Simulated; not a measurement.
```
CELL_PARAMETERS angstrom
      4.06740     0.00000     0.00000
     -2.03370     3.52248     0.00000
      0.00000     0.00000    16.66698
ATOMIC_POSITIONS crystal
  Ge 0.00000 0.00000 0.00014
  Ge 0.00000 0.00000 0.15069
  Ge 0.66667 0.33333 0.20082
  Ge 0.66667 0.33333 0.35024
  Ge 0.33333 0.66667 0.40022
  Ge 0.33333 0.66667 0.54978
  Ge 0.00000 0.00000 0.59976
  Ge 0.00000 0.00000 0.74918
  Ge 0.66667 0.33333 0.79931
  Ge 0.66667 0.33333 0.94986
```

Method: PBE (plane waves to 420 eV, PAW). No spin–orbit coupling; PBE gaps are too small against experiment. Its k-point mesh 12×12×3, Fermi–Dirac width 0.01 eV.

Problem. Which polytype is this, and how does it compare with the cubic form?

Solution. Ge 5H (hccch), stacking ACBAC, hexagonality 40 %, space group P-3m1 (a stacking that need not occur in nature); +6.9 meV/atom against 3C, layer spacing over a = 0.8195 (ideal 0.8165), PBE gap 0.00 eV.
